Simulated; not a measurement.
**Response to strain in MoSi2**

Take MoSi2 (space group I4/mmm, No. 139; relaxed with 0.1 eV smearing) as the base.

```yaml
crystal:
  lattice:
    - [-1.60843, 1.60843, 3.93738]
    - [1.60843, -1.60843, 3.93738]
    - [1.60843, 1.60843, -3.93738]
  atoms:
    - { symbol: Mo, position: [0.00000, 0.00000, 0.00000] }
    - { symbol: Si, position: [0.33507, 0.33507, 0.00000] }
    - { symbol: Si, position: [0.66493, 0.66493, 0.00000] }
```

Cartesian axes are those of the cell as printed.

Strains are applied to the cell and any free atomic positions relax; under biaxial strain the out-of-plane vector relaxes too; under stress the whole cell relaxes.

The values are results of plane-wave PAW DFT at the PBE level (unnamed code 420 eV), no spin-orbit coupling, earlier PAW set, not measurements.

Notes on the quantities. energy relative to the base: free energy F.

```csv
case,energy relative to the base,shortest interatomic distance
base,0 meV/atom,2.598 Å
"biaxial strain +2.18 %, plane normal [001], relaxed out of plane",+18 meV/atom,2.574 Å
isotropic strain −5.83 %,+0.327 eV/atom,2.469 Å
uniaxial strain ε_yy = −1.24 %,+2.6 meV/atom,2.600 Å
"uniaxial stress, 1 GPa compression along x",+0.1 meV/atom,2.599 Å
"uniaxial stress, 0.5 GPa compression along z",0.0 meV/atom,2.595 Å
```

Stability under load was not tested beyond the relaxation. The final runs are not spin-polarised.
